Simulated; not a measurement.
Structures of equal composition on the (000-1) surface of wurtzite InN (N plane on top): 2x2 In adatom at H3; 2x2 In adatom at T1. The slabs share one bottom face, and each structure is named by its start. These are constructed structures in small cells; real faces may alloy, dewet or reconstruct in larger ones, and not all known structures of the face are among them. Slabs of about 15 Å with all that they carry, Fermi-Dirac smearing of 0.025 eV. Bottom of the slabs: H caps. Relaxed from the named starts with such symmetry as they have, on meshes of like density; energies extrapolated to zero smearing; no spin-orbit coupling, no U. Spin-polarised runs, if any, are marked in brackets, and their order is one that fits the cell; the others ran without spin. Where a second, spin-polarised start was run, the lower counts.

Host crystal: wurtzite InN, a metal or without a clear band gap (PBE, scalar-relativistic without spin-orbit coupling).

Level of theory: PBE (plane waves to 420 eV, PAW).

Order them by energy per 1x1 cell (lowest first) at the level PBE.

2x2 In adatom at H3 (0.000 eV, a narrow gap of 0.06 eV by band count), 2x2 In adatom at T1 (0.207 eV [spin, 2.0 μB a cell], no gap over 0.04 eV on the mesh)
